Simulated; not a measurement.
**GeIr (Pnma, No. 62)**

All values below come from PBE (plane waves, PAW).

Run with plane-wave cutoff 500 eV, 8×12×6 k mesh (along the axes of the cell as run), Fermi–Dirac smearing 0.05 eV, no spin polarisation, scalar-relativistic PAW data made under PBE.

Cell: relaxed at this level.

```yaml
volume_per_atom: 16.04 Å³/atom
band_gap: none
```

Spin–orbit coupling is not included.

Computed values are for the static lattice.

Computing time: very roughly 7 core-minutes.
